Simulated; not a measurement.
Start from Ba in the bcc (W type) structure (space group Im-3m, No. 229; a = 5.0200 Å).

The other end (x = 1) is Be in the bcc (W type) structure (space group Im-3m, No. 229; a model cell, its experimental status unchecked): 7.81 Å³/atom, gap zero; this end may not be an ambient phase.

Computed with Kohn–Sham DFT with the PBE functional, run with PAW and 420 eV plane waves, no spin-orbit coupling.

For the base:

```
Property            Value
---------------  --------
Volume per atom  63.25 Å³
```

Modification: a fraction x = 0.25 of the Ba sites is given to Be, ordered in a cell of 4 atoms (starting symmetry Immm) and fully relaxed.

Tabulated Pauling electronegativity and covalent radius: Ba 0.89, 2.15 Å; Be 1.57, 0.96 Å.

Starting cell:

```yaml
crystal:
  lattice:
    - [0.00000, 0.00000, -4.62274]
    - [-4.62274, 4.62274, 0.00000]
    - [6.93411, 2.31137, 2.31137]
  atoms:
    - { symbol: Be, position: [0.00000, 0.00000, 0.00000] }
    - { symbol: Ba, position: [0.50000, 0.50000, 0.00000] }
    - { symbol: Ba, position: [0.25000, 0.75000, 0.50000] }
    - { symbol: Ba, position: [0.75000, 0.25000, 0.50000] }
```

Task: What does the calculation give for the volume per atom after the change?

Result: The volume per atom drops by 17.53 Å³ to 45.72 Å³.

Task: Estimate the effect on the mixing energy.

Result: The mixing energy is +0.33 eV/atom (to 0.01 eV only: unlike meshes or grids) (against an end that may be hypothetical).

Each cell is one ordered arrangement of few atoms, which overstates ordering effects compared with a random alloy. Whether these cells are dynamically stable was not tested. Under x(Be) = 0.25, 4 atoms, Immm the cell changed shape so far that it is another structure. This is not the structure that Be has at room temperature and ambient pressure.
